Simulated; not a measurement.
# NaNbO3 under a change: electrons 2.0×10^21 cm⁻³

Consider NaNbO3 in the cubic perovskite structure (space group Pm-3m, No. 221; a = 3.948 Å; a model cell).

Modification: 0.123 electrons added to each cell, a density of 2.0×10^21 cm⁻³, with a uniform compensating background at fixed cell and a 300 K Fermi–Dirac width.

The values are results of r2SCAN (plane waves to 500 eV, PAW, spin-orbit coupling left out), not measurements. Settings: 12×12×12 k-points, 0.0259 eV Fermi–Dirac smearing.

```tsv
quantity	base	changed	shift
gap between the host's bands	2.09 eV	2.21 eV	+0.12 eV
gap character	indirect, R → Γ	indirect, R → Γ	–
Fermi level relative to the doped band's edge (positive inside the band; to 0.05 eV)	–	+0.25 eV	–
```

Final structure:

```xyz
5
Lattice="3.9483 0.0000 0.0000 0.0000 3.9483 0.0000 0.0000 0.0000 3.9483" Properties=species:S:1:pos:R:3 pbc="T T T"
Na     0.0000     0.0000     0.0000
Nb     1.9742     1.9742     1.9742
O      0.0000     1.9742     1.9742
O      1.9742     1.9742     0.0000
O      1.9742     0.0000     1.9742
```
Cell charge -0.123105.

Cost of the whole job for the changed cell (relaxation, final SCF and bands): around 50 core-seconds (rough).

Carriers are added with a uniform compensating background; total energy and stress of such cells depend on the potential's zero and are not compared; many-body gap narrowing is missing at this level. No phonon test of stability was made. Many cubic perovskites are stable only at high temperature; tilts and polar distortions were not tested.

The program is a quantum-chemistry and plane-wave code.
